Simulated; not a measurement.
Step 2 of the relaxation of Mo on the Si site in tetragonal MoSi2, charge 0: positions (Å) and forces (eV/Å). Level of theory: PBE, PAW (plane waves to 420 eV). 4×4×4 shifted k-points, no spin polarisation. The relaxation began from host sites. No random moves were made, so the site's symmetry is held.

```
54
Lattice="9.6511 0.0000 0.0000 0.0000 9.6511 0.0000 0.0000 0.0000 7.8726" Properties=species:S:1:pos:R:3:forces:R:3 pbc="T T T"
Mo     0.0000     0.0000    -0.0091    0.0000    0.0000    0.0767
Mo     1.6335     1.6335     3.9578   -0.1786   -0.1786   -0.1493
Mo     0.0000     0.0000     2.6225    0.0000    0.0000    0.1512
Si     0.0000     0.0000     5.2555    0.0000    0.0000   -0.1199
Si     1.6415     1.6415     1.2807   -0.0449   -0.0449    0.0294
Si     1.6257     1.6257     6.5774   -0.0732   -0.0732   -0.0456
Mo     0.0000     3.2419    -0.0107    0.0000   -0.1298    0.1093
Mo     1.6198     4.8255     3.9382    0.0348    0.0000   -0.0413
Si     0.0000     3.2236     2.6233    0.0000   -0.1141    0.0268
Si     0.0000     3.2431     5.2450    0.0000   -0.0549    0.0107
Si     1.6208     4.8255     1.2988   -0.0731    0.0000    0.0200
Si     1.6207     4.8255     6.5747   -0.1101    0.0000   -0.0451
Mo     0.0000     6.4092    -0.0107    0.0000    0.1298    0.1093
Mo     1.6335     8.0176     3.9578   -0.1786    0.1786   -0.1493
Si     0.0000     6.4275     2.6233    0.0000    0.1141    0.0268
Si     0.0000     6.4080     5.2450    0.0000    0.0549    0.0107
Si     1.6415     8.0096     1.2807   -0.0449    0.0449    0.0294
Si     1.6257     8.0254     6.5774   -0.0732    0.0732   -0.0456
Mo     3.2419     0.0000    -0.0107   -0.1298    0.0000    0.1093
Mo     4.8255     1.6198     3.9382    0.0000    0.0348   -0.0413
Si     3.2236     0.0000     2.6233   -0.1141    0.0000    0.0268
Si     3.2431     0.0000     5.2450   -0.0549    0.0000    0.0107
Si     4.8255     1.6208     1.2988    0.0000   -0.0731    0.0200
Si     4.8255     1.6207     6.5747    0.0000   -0.1101   -0.0451
Mo     3.2234     3.2234    -0.0009    0.0546    0.0546    0.0547
Mo     4.8255     4.8255     3.9365    0.0000    0.0000    0.0099
Si     3.2350     3.2350     2.6370   -0.1091   -0.1091    0.0206
Si     3.2446     3.2446     5.2416   -0.0836   -0.0836   -0.0121
Si     4.8255     4.8255     1.2953    0.0000    0.0000   -0.0027
Si     4.8255     4.8255     6.5799    0.0000    0.0000   -0.0277
Mo     3.2234     6.4277    -0.0009    0.0546   -0.0546    0.0547
Mo     4.8255     8.0313     3.9382    0.0000   -0.0348   -0.0413
Si     3.2350     6.4161     2.6370   -0.1091    0.1091    0.0206
Si     3.2446     6.4065     5.2416   -0.0836    0.0836   -0.0121
Si     4.8255     8.0303     1.2988    0.0000    0.0731    0.0200
Si     4.8255     8.0304     6.5747    0.0000    0.1101   -0.0451
Mo     6.4092     0.0000    -0.0107    0.1298    0.0000    0.1093
Mo     8.0176     1.6335     3.9578    0.1786   -0.1786   -0.1493
Si     6.4275     0.0000     2.6233    0.1141    0.0000    0.0268
Si     6.4080     0.0000     5.2450    0.0549    0.0000    0.0107
Si     8.0096     1.6415     1.2807    0.0449   -0.0449    0.0294
Si     8.0254     1.6257     6.5774    0.0732   -0.0732   -0.0456
Mo     6.4277     3.2234    -0.0009   -0.0546    0.0546    0.0547
Mo     8.0313     4.8255     3.9382   -0.0348    0.0000   -0.0413
Si     6.4161     3.2350     2.6370    0.1091   -0.1091    0.0206
Si     6.4065     3.2446     5.2416    0.0836   -0.0836   -0.0121
Si     8.0303     4.8255     1.2988    0.0731    0.0000    0.0200
Si     8.0304     4.8255     6.5747    0.1101    0.0000   -0.0451
Mo     6.4277     6.4277    -0.0009   -0.0546   -0.0546    0.0547
Mo     8.0176     8.0176     3.9578    0.1786    0.1786   -0.1493
Si     6.4161     6.4161     2.6370    0.1091    0.1091    0.0206
Si     6.4065     6.4065     5.2416    0.0836    0.0836   -0.0121
Si     8.0096     8.0096     1.2807    0.0449    0.0449    0.0294
Si     8.0254     8.0254     6.5774    0.0732    0.0732   -0.0456
```

The cell's energy here lies 0.033 eV above the relaxed end, reached after 4 steps.
